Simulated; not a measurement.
Consider the energy of configuration A over configuration B. The value is E(A) − E(B).

Cell A: a slab of Al (fcc, Fm-3m) cut along (111), 92 atoms, hexagonal cell of 11.27 Å (109.9 Å²), symmetry P3m1 within 0.02 Å, 12.7 Å thick under 16 Å of vacuum, in-plane vectors held at the crystal's; planes from bottom to top: Al16 × 5 | C6H6, its two faces unlike (dipole correction applied); added, foreign or displaced atoms, above the top plane: C6H6 with no bond to the solid, its nearest contact C···Al 3.50 Å; spin state with PBE: run without spin, k-point mesh 4×4×1.
```
Al40C3H3
1.0
   11.26585     0.00000     0.00000
    5.63292     9.75651     0.00000
    0.00000     0.00000    28.44400
Al C H
80 6 6
Direct
  0.91678   0.16661   0.27800
  0.16661   0.16661   0.27800
  0.41669   0.16651   0.27813
  0.66680   0.16651   0.27813
  0.91667   0.41666   0.27794
  0.16651   0.41669   0.27813
  0.41667   0.41667   0.27823
  0.66680   0.41669   0.27813
  0.91657   0.66671   0.27803
  0.16651   0.66680   0.27813
  0.41669   0.66680   0.27813
  0.66671   0.66671   0.27803
  0.91667   0.91667   0.27794
  0.16661   0.91678   0.27800
  0.41666   0.91667   0.27794
  0.66671   0.91657   0.27803
  0.00000   0.00000   0.36069
  0.24999   0.00000   0.36069
  0.49999   0.99979   0.36080
  0.75022   0.99979   0.36080
  0.00000   0.24999   0.36069
  0.24985   0.24985   0.36083
  0.50014   0.24972   0.36087
  0.75031   0.24985   0.36083
  0.99979   0.49999   0.36080
  0.24972   0.50014   0.36087
  0.50014   0.50014   0.36087
  0.75022   0.49999   0.36080
  0.99979   0.75022   0.36080
  0.24985   0.75031   0.36083
  0.49999   0.75022   0.36080
  0.75000   0.75000   0.36081
  0.08333   0.08333   0.44197
  0.33332   0.08300   0.44212
  0.58357   0.08286   0.44202
  0.83368   0.08300   0.44212
  0.08300   0.33332   0.44212
  0.33309   0.33309   0.44181
  0.58381   0.33309   0.44181
  0.83368   0.33332   0.44212
  0.08286   0.58357   0.44202
  0.33309   0.58381   0.44181
  0.58357   0.58357   0.44202
  0.83327   0.58346   0.44224
  0.08300   0.83368   0.44212
  0.33332   0.83368   0.44212
  0.58346   0.83327   0.44224
  0.83327   0.83327   0.44224
  0.91681   0.16660   0.52350
  0.16660   0.16660   0.52350
  0.41684   0.16625   0.52294
  0.66692   0.16625   0.52294
  0.91660   0.41680   0.52370
  0.16625   0.41684   0.52294
  0.41667   0.41667   0.52226
  0.66692   0.41684   0.52294
  0.91668   0.66666   0.52370
  0.16625   0.66692   0.52294
  0.41684   0.66692   0.52294
  0.66666   0.66666   0.52370
  0.91660   0.91660   0.52370
  0.16660   0.91681   0.52350
  0.41680   0.91660   0.52370
  0.66666   0.91668   0.52370
  0.99993   0.99993   0.60638
  0.25014   0.99993   0.60638
  0.49988   0.00048   0.60642
  0.74964   0.00048   0.60642
  0.99993   0.25014   0.60638
  0.25007   0.25007   0.60538
  0.49977   0.25046   0.60514
  0.74986   0.25007   0.60538
  0.00048   0.49988   0.60642
  0.25046   0.49977   0.60514
  0.49977   0.49977   0.60514
  0.74964   0.49988   0.60642
  0.00048   0.74964   0.60642
  0.25007   0.74986   0.60538
  0.49988   0.74964   0.60642
  0.75000   0.75000   0.60642
  0.29257   0.54071   0.72489
  0.41672   0.54071   0.72489
  0.54071   0.41672   0.72489
  0.54071   0.29257   0.72489
  0.41672   0.29257   0.72489
  0.29257   0.41672   0.72489
  0.19572   0.63753   0.72478
  0.41675   0.63753   0.72478
  0.63753   0.41675   0.72478
  0.63753   0.19572   0.72478
  0.41675   0.19572   0.72478
  0.19572   0.41675   0.72478
```

Cell B: a slab of Al (fcc, Fm-3m) cut along (111), 92 atoms, hexagonal cell of 11.27 Å (109.9 Å²), symmetry P3m1 within 0.02 Å, 13.6 Å thick under 19 Å of vacuum, in-plane vectors held at the crystal's; planes from bottom to top: Al16 × 5 | C6H6; added, foreign or displaced atoms, above the top plane: C6H6 with no bond to the solid, its nearest contact C···Al 4.29 Å; spin state with PBE: run without spin, k-point mesh 4×4×1.
```
CELL_PARAMETERS angstrom
     11.26585     0.00000     0.00000
      5.63292     9.75651     0.00000
      0.00000     0.00000    32.08286
ATOMIC_POSITIONS crystal
  Al 0.91667 0.16667 0.25760
  Al 0.16667 0.16667 0.25760
  Al 0.41667 0.16667 0.25760
  Al 0.66666 0.16667 0.25760
  Al 0.91666 0.41667 0.25759
  Al 0.16667 0.41667 0.25760
  Al 0.41667 0.41667 0.25761
  Al 0.66666 0.41667 0.25760
  Al 0.91667 0.66667 0.25759
  Al 0.16667 0.66666 0.25760
  Al 0.41667 0.66666 0.25760
  Al 0.66667 0.66667 0.25759
  Al 0.91666 0.91666 0.25759
  Al 0.16667 0.91667 0.25760
  Al 0.41667 0.91666 0.25759
  Al 0.66667 0.91667 0.25759
  Al 0.99999 0.99999 0.33094
  Al 0.25002 0.99999 0.33094
  Al 0.50000 0.00001 0.33093
  Al 0.74999 0.00001 0.33093
  Al 0.99999 0.25002 0.33094
  Al 0.25002 0.25002 0.33095
  Al 0.49999 0.25001 0.33096
  Al 0.74997 0.25002 0.33095
  Al 0.00001 0.50000 0.33093
  Al 0.25001 0.49999 0.33096
  Al 0.49999 0.49999 0.33096
  Al 0.74999 0.50000 0.33093
  Al 0.00001 0.74999 0.33093
  Al 0.25002 0.74997 0.33095
  Al 0.50000 0.74999 0.33093
  Al 0.75000 0.75000 0.33092
  Al 0.08333 0.08333 0.40314
  Al 0.33337 0.08336 0.40317
  Al 0.58331 0.08338 0.40318
  Al 0.83328 0.08336 0.40317
  Al 0.08336 0.33337 0.40317
  Al 0.33336 0.33336 0.40322
  Al 0.58328 0.33336 0.40322
  Al 0.83328 0.33337 0.40317
  Al 0.08338 0.58331 0.40318
  Al 0.33336 0.58328 0.40322
  Al 0.58331 0.58331 0.40318
  Al 0.83333 0.58333 0.40314
  Al 0.08336 0.83328 0.40317
  Al 0.33337 0.83328 0.40317
  Al 0.58333 0.83333 0.40314
  Al 0.83333 0.83333 0.40314
  Al 0.91657 0.16672 0.47538
  Al 0.16672 0.16672 0.47538
  Al 0.41671 0.16678 0.47549
  Al 0.66651 0.16678 0.47549
  Al 0.91665 0.41669 0.47538
  Al 0.16678 0.41671 0.47549
  Al 0.41667 0.41667 0.47562
  Al 0.66651 0.41671 0.47549
  Al 0.91672 0.66664 0.47538
  Al 0.16678 0.66651 0.47549
  Al 0.41671 0.66651 0.47549
  Al 0.66664 0.66664 0.47538
  Al 0.91665 0.91665 0.47538
  Al 0.16672 0.91657 0.47538
  Al 0.41669 0.91665 0.47538
  Al 0.66664 0.91672 0.47538
  Al 0.99999 0.99999 0.54870
  Al 0.25002 0.99999 0.54870
  Al 0.49999 0.00007 0.54878
  Al 0.74994 0.00007 0.54878
  Al 0.99999 0.25002 0.54870
  Al 0.25006 0.25006 0.54889
  Al 0.49994 0.25012 0.54926
  Al 0.74987 0.25006 0.54889
  Al 0.00007 0.49999 0.54878
  Al 0.25012 0.49994 0.54926
  Al 0.49994 0.49994 0.54926
  Al 0.74994 0.49999 0.54878
  Al 0.00007 0.74994 0.54878
  Al 0.25006 0.74987 0.54889
  Al 0.49999 0.74994 0.54878
  Al 0.75000 0.75000 0.54868
  C  0.29271 0.54062 0.68060
  C  0.41667 0.54062 0.68060
  C  0.54062 0.41667 0.68060
  C  0.54062 0.29271 0.68060
  C  0.41667 0.29271 0.68060
  C  0.29271 0.41667 0.68060
  H  0.19599 0.63734 0.68077
  H  0.41667 0.63734 0.68077
  H  0.63734 0.41667 0.68077
  H  0.63734 0.19599 0.68077
  H  0.41667 0.19599 0.68077
  H  0.19599 0.41667 0.68077
```

Computed with an electronic-structure code (plane waves, PAW), the program's default PAW set, cutoff 420 eV, 500 eV for r2SCAN. The structures were relaxed with PBE+D3(BJ), within the held lattices, until forces fell under a threshold; other levels are single points on them. Neutral cells; Fermi-Dirac smearing of at most 0.10 eV in the solids, energies taken to zero width. The lattices are those relaxed with PBE+D3(BJ), so at other levels the solids can be strained, which adds to the spread. Larger cells are relaxed from a start prepared with the learned potential CHGNet, on a coarser mesh till forces fall under 0.03 eV/Å, which some starts already meet. A dispersion term (D3(BJ), or D4 for r2SCAN) was computed beside these levels and is taken off wherever the name lacks it. No zero-point or thermal terms. A and B hold the molecule over the same hollow site in the same orientation and differ mainly in its height. B is most likely no separate minimum: that far from the surface the force on each atom is small, so the relaxation could stop early. The value thus compares two heights, not two adsorption sites. No correction for cell size. Cell A has symmetry P3m1 within 0.02 Å and got no random move, so less symmetric positions, which may lie lower, weren't tried. Cell B has symmetry P3m1 within 0.02 Å and got no random move, so less symmetric positions, which may lie lower, weren't tried.

Problem. What is the computed value (PBE)?

Solution. 0.13 eV for A less B, so B lies lower.

Problem. List the value at the remaining levels and say how far they part.

Solution. 
```csv
Level,value (eV),less PBE
PBE+D3(BJ),-0.17,-0.30
r2SCAN,0.02,-0.11
r2SCAN+D4,-0.09,-0.22
```

The levels shown span 0.30 eV, from PBE+D3(BJ) (-0.17) to PBE (0.13). They disagree on the sign.

The program is a quantum-chemistry and plane-wave code.
